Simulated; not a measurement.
Given:

```yaml
crystal:
  lattice:
    - [0.00000, 2.18332, 2.46762]
    - [2.18332, 0.00000, 2.46762]
    - [2.18332, 2.18332, 0.00000]
  atoms:
    - { symbol: Ga, position: [0.00000, 0.00000, 0.00000] }
    - { symbol: N, position: [0.25000, 0.25000, 0.25000] }
```

All values below come from PBE with spin-orbit coupling, rigid bands (plane waves, PAW). Condition of this run: uniaxial stress along [001] of -20 GPa (compression positive) (the target of the relaxation). Cell: cell and atoms relaxed with PBEsol, then loaded as said.

Task: Predict the electron conductivity mass (n e² τ/σ) at 300 K, by direction if it differs.

Result: 0.134 (x), 0.134 (y), 0.165 (z) mₑ.

Task: What conductivity effective mass do dilute holes have at 300 K?

Result: 0.61 (x), 0.61 (y), 1.00 (z) mₑ.

Task: And the band gap?

Result: 1.23 eV at this level; semilocal functionals usually fall short of the measured gap.

Rigid bands, one relaxation time for all states, no polarons. Geometry: cell and atoms relaxed with PBEsol.
